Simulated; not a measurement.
A run: CoPtO2 with a change (pressure 1.5 GPa); the program, PBE, PAW, cutoff 420 eV, no SOC.

Input:

Input:
```yaml
crystal:
  lattice:
    - [1.4250164433, 0.8227336271, 5.9647740659]
    - [-1.4250164433, 0.8227336271, 5.9647740659]
    - [0, -1.6454672543, 5.9647740659]
  atoms:
    - { symbol: Pt, position: [0, 0, 0] }
    - { symbol: Co, position: [0.5, 0.5, 0.5] }
    - { symbol: O, position: [0.1123239017, 0.1123239017, 0.1123239017] }
    - { symbol: O, position: [0.8876760983, 0.8876760983, 0.8876760983] }
basis: { ecutwfc: 420, ecutrho_ratio: 4, xc_grid: 2, fft_grid_basis: typed }
kpoints: { mp_grid: { grid: [17, 17, 17] } }
hamiltonian:
  xc: pbe
  dispersion: none
  pseudopotentials: { kind: paw }
scf: { occupations: { method: fermi_dirac, width: 0.05 } }
relax: { f_tol: 0.01, max_steps: 60, cell: { stress_tol: 0.02, p_target: 1.5 } }
output: { forces: true, stress: true }
checkpoint: { write: state.ck, write_every: 1000 }
```

Output (explanatory and most iteration lines left out):

```
Relaxation: its limit of steps is 60 (relax.max_steps)
Pseudopotential: Pt, paw, valence charge 18
Pseudopotential: Co, paw, valence charge 17
Pseudopotential: O, paw, valence charge 6
Crystal: 4 atoms, lattice volume = 41.959 Å³
Basis set: ecut = 420 eV, 835 PW (Γ), exchange–correlation on 90×90×90 points (8 copies of the dense FFT grid, shifted against one another)
Bands: 29, of which v1, the nominal top of the filled ones, is band 24 counted from 1 (23 counted from 0)
Symmetry: 12 space group operations
Space group: R-3m (ITA 166), of the structure as read, at distance tolerance 3.5e-5 Å
k-points: 489 of 4913
Functional: x = pbe(κ = 0.804, μ = 0.2195149727645171), c = pbe(β = 0.06672455060314922)
SCF iter   1: F=—  HF=-18782.437762 eV  |F-HF|=—  |Δ(HF+E_count)|=         —  Δρ=5.36e-3  dr2=8.81e-3  ethr=1.77e-3  ⟨swp⟩=6.3  Hψ=56346  notcnv=0
SCF iter   2: F=—  HF=-18782.437922 eV  |F-HF|=—  |Δ(HF+E_count)|=   1.60e-4  Δρ=2.72e-3  dr2=3.26e-3  ethr=1.88e-5  ⟨swp⟩=1.6  Hψ=20605  notcnv=0
SCF 1 converged in 7 iterations: F = -18782.437671 eV  dr2 = 8.60e-8
relax step   1: F+E_penalty+E_count = -18782.43767142 eV  Δ(F+E_penalty+E_count) = +0.000e0 eV  max|allowed force component| = 1.644e-4 eV/Å  Δτ_max = 0.0000 Å  P = +0.699 GPa  Ω = 41.959 Å³  (7 SCF iters, dr2 threshold 1.00e-7 eV, accepted)
[... steps on the carried basis left out ...]
relax step   8: F+E_penalty+E_count = -18782.43668984 eV  Δ(F+E_penalty+E_count) = +1.849e-5 eV  max|allowed force component| = 1.601e-5 eV/Å  Δτ_max = 0.0000 Å  P = +1.499 GPa  Ω = 41.814 Å³  stress off target by 9.73e-4 GPa  SCF on the basis re-selected at this cell (its energy is not comparable with the rows above)  (8 SCF iters)
SCF converged after 8 iterations
Free energy (F): -18782.436690 eV
Internal energy: -18782.429015 eV  (E = F + TS)
E sigma→0 (E₀):  -18782.432853 eV
Entropy (-TS):   -0.007674 eV (-1.919 meV/atom)
Fermi energy:    16.189735 eV
--- Forces (eV/Å), atoms counted from 1 ---
  atom   1  Pt     0.00000000     0.00000000     0.00000000
  atom   2  Co     0.00000000     0.00000000     0.00000000
  atom   3  O     -0.00000000    -0.00000000    -0.00001601
  atom   4  O      0.00000000     0.00000000     0.00001601
--- Stress (GPa, compression-positive) ---
        1.499086       0.000000       0.000000
        0.000000       1.499086      -0.000000
        0.000000      -0.000000       1.499027
  P = ⅓ Tr σ = 1.4991 GPa (14.991 kbar)
--- Relaxed structure (6 steps of the walk, 5 accepted, 2 SCFs on fresh bases) ---
  cell:  # Å, volume = 41.8140 Å³
    - [1.4229817237161, 0.8215588812227514, 5.961180471065005]
    - [-1.4229817237161, 0.8215588812227514, 5.961180471065005]
    - [1.2831535791306483e-33, -1.6431177624954725, 5.961180471058118]
  atoms:
    - { symbol: Pt, position: [6.058917239303238e-21, 6.058917239303265e-21, 6.0589172391790324e-21] }
    - { symbol: Co, position: [0.5, 0.5, 0.5] }
    - { symbol: O, position: [0.11229203771975979, 0.11229203771975979, 0.11229203771975982] }
    - { symbol: O, position: [0.8877079622802403, 0.8877079622802403, 0.8877079622802404] }
```

Load acts through the strain it causes; cell and atoms are relaxed under it. No phonon test of stability was made. No Hubbard U is applied. CoPtO2 is a metal here, with no gap. At zero pressure, a spin-polarised run started with 3 μB on Co lost its moment; magnetic orders that need larger cells were not tried. All final runs are without spin polarisation. The cell was made from CoPtO$_{2}$ (space group R-3m, No. 166; non-magnetic) by this change: pressure 1.5 GPa.
